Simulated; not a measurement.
## Step by step: energy of one form of CuF over another

This concerns the energy of one form of CuF over another. The value is E(A) − E(B), in meV per atom.

A: CuF (P6₃/mmc), 4 atoms in the cell; flat layers of Cu and F, relaxed from a symmetric start without random displacements, so it may be a saddle point and not a stable form; this is a structure built by hand that this text hasn't matched to a measured one; metallic (partly filled levels) with PBE; spin state with PBE: run without spin.
```
CELL_PARAMETERS angstrom
      3.53528     0.00000     0.00000
     -1.76764     3.06164     0.00000
      0.00000     0.00000     5.52108
ATOMIC_POSITIONS crystal
  Cu 0.33333 0.66667 0.25000
  F  0.33333 0.66667 0.75000
  Cu 0.66667 0.33333 0.75000
  F  0.66667 0.33333 0.25000
```

B: CuF (wurtzite, P6₃mc), 4 atoms in the cell; the relaxation stretched it strongly along c, far from the ideal wurtzite shape; this is a structure built by hand that this text hasn't matched to a measured one; spin state with PBE: run without spin.
```
CELL_PARAMETERS angstrom
      2.86424     0.00000     0.00000
     -1.43212     2.48050     0.00000
      0.00000     0.00000     6.80868
ATOMIC_POSITIONS crystal
  Cu 0.33333 0.66667 0.95396
  F  0.66667 0.33333 0.17104
  Cu 0.66667 0.33333 0.45396
  F  0.33333 0.66667 0.67104
```

Setting: static, neutral cells (PAW) whose structures rest at the PBE level. The program runs with its default PAW set. Other levels take these structures. The lattices are those relaxed with PBE, so at other levels the solids can be strained, which adds to the spread. A dispersion term (D3(BJ), or D4 for r2SCAN) was computed beside these levels and is taken off wherever the name lacks it. No Hubbard U is applied.

Total energies of the cells in eV, at zero smearing width. They compare only within one column; the weights balance every element.

| cell | atoms | weight | r2SCAN | LDA |
|---|---|---|---|---|
| A: CuF (P6₃/mmc) | 4 | +1 | -14879.85357 | -14695.85808 |
| B: CuF (wurtzite) | 4 | −1 | -14880.45540 | -14696.60256 |

r2SCAN: (-14879.85357) − (-14880.45540) = 0.602 eV; dividing by 4 atoms gives 150 meV/atom.

LDA: (-14695.85808) − (-14696.60256) = 0.744 eV; dividing by 4 atoms gives 186 meV/atom.

What follows from the r2SCAN value: Against the thermal energy at 300 K, k_BT = 25.9 meV, the difference of 150.5 meV per atom is 5.8 k_BT. To turn the order at 1000 K, where k_BT = 86.2 meV, the higher one would need 1.7 k_B per atom more entropy.
